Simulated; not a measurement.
**Tl: response to strain**

Take Tl in the hcp (Mg type) structure (space group P6_3/mmc, No. 194; relaxed with 0.1 eV smearing) as the base.

```
Tl
1.0
    3.47606     0.00000     0.00000
   -1.73803     3.01036     0.00000
    0.00000     0.00000     5.47151
Tl
2
Direct
  0.66667   0.33333   0.75000
  0.33333   0.66667   0.25000
```

Cartesian axes are those of the cell as printed.

Strains are applied to the cell and any free atomic positions relax; under biaxial strain the out-of-plane vector relaxes too.

Level of theory: PBEsol (PAW, no spin-orbit coupling).

Notes on the quantities. pressure: mean of the normal stresses, compression positive.

| change | pressure | shortest interatomic distance |
|---|---|---|
| base | 0.0 GPa | 339.3 pm |
| biaxial strain −3.00 %, plane normal [001], relaxed out of plane | 1.0 GPa | … |
| biaxial strain −2.50 %, plane normal [001], relaxed out of plane | 0.7 GPa | 338.9 pm |
| biaxial strain −1.50 %, plane normal [001], relaxed out of plane | 0.4 GPa | … |
| biaxial strain −1.00 %, plane normal [001], relaxed out of plane | 0.3 GPa | 340.7 pm |
| biaxial strain −0.50 %, plane normal [001], relaxed out of plane | 0.1 GPa | 339.9 pm |
| biaxial strain +0.50 %, plane normal [001], relaxed out of plane | -0.1 GPa | 338.8 pm |
| biaxial strain +1.00 %, plane normal [001], relaxed out of plane | … | … |
| biaxial strain +2.00 %, plane normal [001], relaxed out of plane | -0.6 GPa | 337.9 pm |
| biaxial strain +2.50 %, plane normal [001], relaxed out of plane | -0.7 GPa | 337.7 pm |

Problem. Complete the table.

Solution. 
- biaxial strain −3.00 %, plane normal [001], relaxed out of plane, shortest interatomic distance: 337.2 pm
- biaxial strain −1.50 %, plane normal [001], relaxed out of plane, shortest interatomic distance: 341.4 pm
- biaxial strain +1.00 %, plane normal [001], relaxed out of plane, pressure: -0.3 GPa
- biaxial strain +1.00 %, plane normal [001], relaxed out of plane, shortest interatomic distance: 338.5 pm

Stability against distortions was not tested.
